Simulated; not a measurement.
Starting structure for Ag on the 1x1 (110) surface of 3C silicon carbide (cut with top plane C + Si), one in a 2x2 cell, started at the site 'top C'.

Host crystal: 3C silicon carbide, with a band gap (PBE, scalar-relativistic without spin-orbit coupling).

```yaml
crystal:
  lattice:
    - [6.19426, 0.00000, 0.00000]
    - [0.00000, 8.76000, 0.00000]
    - [0.00000, 0.00000, 27.00000]
  atoms:
    - { symbol: C, position: [0.00000, 0.36841, 0.35704] }
    - { symbol: C, position: [0.00000, 0.86841, 0.35704] }
    - { symbol: C, position: [0.50000, 0.36841, 0.35704] }
    - { symbol: C, position: [0.50000, 0.86841, 0.35704] }
    - { symbol: Si, position: [0.25000, 0.27125, 0.36602] }
    - { symbol: Si, position: [0.25000, 0.77125, 0.36602] }
    - { symbol: Si, position: [0.75000, 0.27125, 0.36602] }
    - { symbol: Si, position: [0.75000, 0.77125, 0.36602] }
    - { symbol: C, position: [0.25000, 0.11854, 0.41341] }
    - { symbol: C, position: [0.25000, 0.61854, 0.41341] }
    - { symbol: C, position: [0.75000, 0.11854, 0.41341] }
    - { symbol: C, position: [0.75000, 0.61854, 0.41341] }
    - { symbol: Si, position: [0.00000, 0.99658, 0.41191] }
    - { symbol: Si, position: [0.00000, 0.49658, 0.41191] }
    - { symbol: Si, position: [0.50000, 0.99658, 0.41191] }
    - { symbol: Si, position: [0.50000, 0.49658, 0.41191] }
    - { symbol: C, position: [0.00000, 0.37268, 0.47117] }
    - { symbol: C, position: [0.00000, 0.87268, 0.47117] }
    - { symbol: C, position: [0.50000, 0.37268, 0.47117] }
    - { symbol: C, position: [0.50000, 0.87268, 0.47117] }
    - { symbol: Si, position: [0.25000, 0.24764, 0.47189] }
    - { symbol: Si, position: [0.25000, 0.74764, 0.47189] }
    - { symbol: Si, position: [0.75000, 0.24764, 0.47189] }
    - { symbol: Si, position: [0.75000, 0.74764, 0.47189] }
    - { symbol: C, position: [0.25000, 0.12267, 0.52883] }
    - { symbol: C, position: [0.25000, 0.62267, 0.52883] }
    - { symbol: C, position: [0.75000, 0.12267, 0.52883] }
    - { symbol: C, position: [0.75000, 0.62267, 0.52883] }
    - { symbol: Si, position: [0.00000, 0.99762, 0.52811] }
    - { symbol: Si, position: [0.00000, 0.49762, 0.52811] }
    - { symbol: Si, position: [0.50000, 0.99762, 0.52811] }
    - { symbol: Si, position: [0.50000, 0.49762, 0.52811] }
    - { symbol: C, position: [0.00000, 0.36850, 0.58659] }
    - { symbol: C, position: [0.00000, 0.86850, 0.58659] }
    - { symbol: C, position: [0.50000, 0.36850, 0.58659] }
    - { symbol: C, position: [0.50000, 0.86850, 0.58659] }
    - { symbol: Si, position: [0.25000, 0.24654, 0.58809] }
    - { symbol: Si, position: [0.25000, 0.74654, 0.58809] }
    - { symbol: Si, position: [0.75000, 0.24654, 0.58809] }
    - { symbol: Si, position: [0.75000, 0.74654, 0.58809] }
    - { symbol: C, position: [0.25000, 0.11836, 0.64296] }
    - { symbol: C, position: [0.25000, 0.61836, 0.64296] }
    - { symbol: C, position: [0.75000, 0.11836, 0.64296] }
    - { symbol: C, position: [0.75000, 0.61836, 0.64296] }
    - { symbol: Si, position: [0.00000, 0.02120, 0.63398] }
    - { symbol: Si, position: [0.00000, 0.52120, 0.63398] }
    - { symbol: Si, position: [0.50000, 0.02120, 0.63398] }
    - { symbol: Si, position: [0.50000, 0.52120, 0.63398] }
    - { symbol: Ag, position: [0.25000, 0.11836, 0.72667] }
```

These are PBE (plane waves to 420 eV, PAW) values and carry that method's errors.

Set-up: 49 atoms, 7.7 Å thick at the start under the adsorbate (thin: gaps and levels are the slab's own); mesh 3x3x1; 0.01 eV smearing; dipole correction on; 24 atoms held, the rest relaxed; start symmetry kept, larger cells not searched; spin-polarised, no spin-orbit, no U, no dispersion correction. Held atoms (counted from 1): 1, 2, 3, 4, 5, 6, 7, 8, 9, 10, 11, 12, 13, 14, 15, 16, 17, 18, 19, 20, 21, 22, 23, 24.

**Question.** Which atoms move most when this structure relaxes, how far, and what energy is gained?

**Answer.** the energy falls by 0.73 eV. The run ends with a moment of 0.1 μB a cell, a value that depends on the mesh. At the end it is bonded to C + 2 Si. In PBE this state lies 0.05 eV over the lowest of the starts that converged ('hollow Si'). Moves over a fifth of the largest (Å, atoms counted from 1):

```csv
atom,Δx,Δy,Δz
Ag49,0.00,1.82,-0.92
```

Path of the relaxation:

| step | E − E_final (eV) |
|---|---|
| 1 | 0.734 |
| 3 | 0.449 |
| 5 | 0.341 |
| 7 | 0.236 |
| 9 | 0.120 |
| 11 | 0.012 |
| 13 | 0.000 |
| 15 | 0.000 |
